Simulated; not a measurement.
The structure below was relaxed with PBE (PAW; 420 eV plane waves; no spin-orbit coupling), at P = −1 GPa.

```xyz
2
Lattice="0.0000 2.3903 2.3903 2.3903 0.0000 2.3903 2.3903 2.3903 0.0000" Properties=species:S:1:pos:R:3 pbc="T T T"
O      0.0000     0.0000     0.0000
Cd     2.3903     2.3903     2.3903
```

Question: Find the space group and the Wyckoff positions.

Answer: Space group Fm-3m (No. 225); a = b = c = 4.781 Å, α = β = γ = 90.00°

| atom | site | symmetry | x | y | z |
|---|---|---|---|---|---|
| O | 4a | m-3m | 0.0000 | 0.0000 | 0.0000 |
| Cd | 4b | m-3m | 0.5000 | 0.5000 | 0.5000 |

Question: Describe the coordination.

Answer: The crystal has 8 atoms in its conventional cell. Lattice parameters: a = b = c = 4.781 Å, α = β = γ = 90.00°. O sees 6 Cd at 2.390 Å (octahedral). Cd is coordinated by 6 O at 2.390 Å (octahedral). (Neighbours: up to the widest gap in distance over summed covalent radii, below 1.35, at either atom; cation-cation and far metal-metal contacts left out.)

No symmetry-breaking start was tried, so stability is untested.
